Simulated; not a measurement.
Consider CdTe in the zinc blende structure (space group F-43m, No. 216; a = 6.490 Å).

The change: every Cd is replaced by Be; the structure is relaxed again.

Levels (PAW, earlier PAW set): PBEsol (420 eV, spin-orbit coupling left out); r2SCAN (500 eV, no spin-orbit coupling); HSE06 (420 eV, spin-orbit coupling left out); PBEsol+SOC (420 eV, with spin-orbit coupling); HSE06+SOC (420 eV, noncollinear with spin-orbit coupling).

One geometry, relaxed with PBEsol, under each level:

Notes on the quantities. hole mass: degenerate bands, along [100].

The valence-band top lists the three highest levels at Γ (Kramers pairs under SOC), from the VBM.

```csv
level,band gap,lowest conduction level above the VBM at special points,valence-band top at Γ,electron mass,hole mass,pressure
PBEsol,1.84 eV,X 1.84 eV; K 2.61 eV; U 2.61 eV; L 3.08 eV,"0.00, 0.00, 0.00 eV","1.4 mₑ along k, 0.25 mₑ across (at X)","0.20, 0.33, 0.33 mₑ (at Γ)",0.1 kbar
r2SCAN,2.31 eV,X 2.31 eV; K 3.06 eV; U 3.06 eV; L 3.59 eV,–,"1.9 mₑ along k, 0.25 mₑ across (at X)","0.21, 0.33, 0.33 mₑ (at Γ)",17.5 kbar
HSE06,?,?,–,–,–,–
PBEsol+SOC,1.54 eV,X 1.54 eV; K 2.30 eV; U 2.30 eV; L 2.79 eV,"0.00, 0.00, -0.96 eV","1.4 mₑ along k, 0.25 mₑ across (at X)","0.21, 0.31 mₑ (at Γ)",0.2 kbar
HSE06+SOC,2.31 eV,X 2.31 eV; K 3.08 eV; U 3.08 eV; Γ 4.09 eV,"0.00, 0.00, -1.01 eV",–,–,–
```

Q: Give the withheld HSE06 results.

A: 
- HSE06, band gap: 2.62 eV
- HSE06, lowest conduction level above the VBM at special points: X 2.62 eV; K 3.41 eV; U 3.41 eV; Γ 4.46 eV

Single points use the geometry relaxed with PBEsol. Their cutoffs differ, which shifts pressures a little. The hybrid gap comes from the SCF mesh plus the semilocal run's edge points and a few special points and is an upper bound. The spin-orbit shifts are approximate. Spin-orbit coupling, missing from the scalar runs, can matter with Te. Masses are band curvatures over ±0.01 Å⁻¹ around the edge. Along k means along the line from Γ to the band edge. No phonon test of stability was made.
